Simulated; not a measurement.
Starting geometry of a relaxation of a model of amorphous Ge44H6, as a machine-learned potential (CHGNet) left it. It is a model cell: composition and starting density were chosen by hand, and all elements were melted together.

```
Ge22H3
1.0
   10.27577     0.00000     0.00000
    0.00000    10.27577     0.00000
    0.00000     0.00000    10.27577
Ge H
44 6
Direct
  0.45949   0.98646   0.54947
  0.51886   0.57296   0.76778
  0.24966   0.10988   0.52107
  0.04008   0.31772   0.30561
  0.08831   0.68319   0.96820
  0.63878   0.16975   0.58764
  0.28740   0.29943   0.00280
  0.68388   0.99608   0.76453
  0.38728   0.12805   0.14936
  0.61664   0.86381   0.25834
  0.02167   0.96943   0.21419
  0.93062   0.48447   0.63704
  0.04618   0.35603   0.05956
  0.42759   0.95984   0.81144
  0.93466   0.15733   0.71667
  0.59340   0.23714   0.21754
  0.11880   0.78096   0.34621
  0.34798   0.75870   0.25517
  0.31252   0.34650   0.57435
  0.66815   0.42354   0.62014
  0.08389   0.58423   0.19600
  0.81778   0.67875   0.53050
  0.19165   0.12470   0.29039
  0.31264   0.63107   0.62633
  0.90793   0.54741   0.87695
  0.49745   0.57892   0.02666
  0.65455   0.76621   0.69381
  0.70727   0.06894   0.36851
  0.35892   0.20843   0.78667
  0.90657   0.89177   0.44299
  0.46435   0.38165   0.36947
  0.12808   0.48324   0.47589
  0.06693   0.97795   0.62132
  0.47142   0.75032   0.46834
  0.79646   0.36673   0.00354
  0.44564   0.90253   0.06949
  0.53987   0.35527   0.90892
  0.82810   0.97394   0.96308
  0.87567   0.27121   0.49285
  0.21398   0.82728   0.74674
  0.07036   0.93103   0.97124
  0.63413   0.56508   0.40349
  0.33285   0.50836   0.19861
  0.70930   0.60525   0.16662
  0.03955   0.24462   0.77869
  0.79772   0.64986   0.87896
  0.21702   0.62910   0.91395
  0.79699   0.09893   0.04090
  0.77404   0.44080   0.16253
  0.77143   0.85465   0.03640
```

These are PBE, scalar-relativistic without spin-orbit coupling (plane waves to 420 eV, PAW) values and carry that method's errors. Sampling: one k-point at (1/4, 1/4, 1/4); Fermi-Dirac width 0.05 eV; no spin polarisation. The cell may change its shape at fixed volume.

Bonds are counted up to Ge-Ge 2.85 Å, Ge-H 1.80 Å, H-H 0.90 Å.

What does the relaxation do?

The energy falls by 182 meV/atom in 77 steps, and the largest force component goes from 0.71 to 0.028 eV/Å. Self-consistency was reached. Stress components of up to 1.4 GPa stay. Mean coordination at one set of cut-offs (metal atoms count anions alone where O, N, F or Cl are present): Ge 3.89 to 3.91, H 0.83 to 1.00. A later run seeded with moments lost them.

Which 12 atoms move most, and how (Å, apart from the cell's own change and a common shift)?


| atom | dx | dy | dz |
|---|---|---|---|
| Ge20 | -1.42 | 1.30 | -1.47 |
| Ge23 | 0.97 | -1.14 | 0.43 |
| Ge32 | 0.71 | 0.59 | 1.19 |
| Ge42 | 1.31 | 0.37 | -0.59 |
| H50 | 0.45 | -0.71 | 1.21 |
| H46 | 1.07 | 0.77 | -0.56 |
| Ge13 | -0.17 | -1.42 | 0.05 |
| Ge15 | -1.28 | -0.45 | 0.45 |
| Ge39 | -0.15 | 1.35 | -0.03 |
| Ge3 | -1.01 | 0.66 | -0.46 |
| Ge18 | -1.14 | 0.38 | -0.40 |
| Ge17 | -0.21 | -1.09 | 0.55 |
